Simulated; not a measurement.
# Effect of tensor shear ε_xy = +1.71 % on Na

Consider Na in the bcc (W type) structure (space group Im-3m, No. 229; a = 4.1993 Å; relaxed with 0.1 eV smearing). Axes: x, y, z lie along the cube axes.

Modification: tensor shear ε_xy = +1.71 % (engineering shear γ = 0.0342), atoms relaxed at fixed cell.

Calculations: PBE (PAW; 420 eV plane waves; no spin-orbit coupling). Settings: 22×22×22 k-points, 0.1 eV Fermi–Dirac smearing.

```csv
quantity,base,changed,shift
volume per atom,37.02 Å³,37.01 Å³,-0.01 Å³
space group,Im-3m (No. 229),Fmmm (No. 69),–
shortest interatomic distance,6.872 bohr,6.794 bohr,-0.078 bohr
energy relative to the base (free energy F),0 meV/atom,+0.8 meV/atom,+0.8 meV/atom
"pressure (mean of the normal stresses, compression positive)",0.0 GPa,0.0 GPa,0.0 GPa
band gap,zero,zero,–
"stress (xx, yy, zz, yz, xz, xy; compression positive)",–,"(0.0, 0.0, 0.0, 0.0, 0.0, -0.2) GPa",–
```

Final structure:

```
Na
1.0
   -2.06373     2.06373     2.09963
    2.06373    -2.06373     2.09963
    2.13553     2.13553    -2.09963
Na
1
Direct
  0.00000   0.00000   0.00000
```

The cells carry an imposed strain or load. Whether these cells are dynamically stable was not tested.
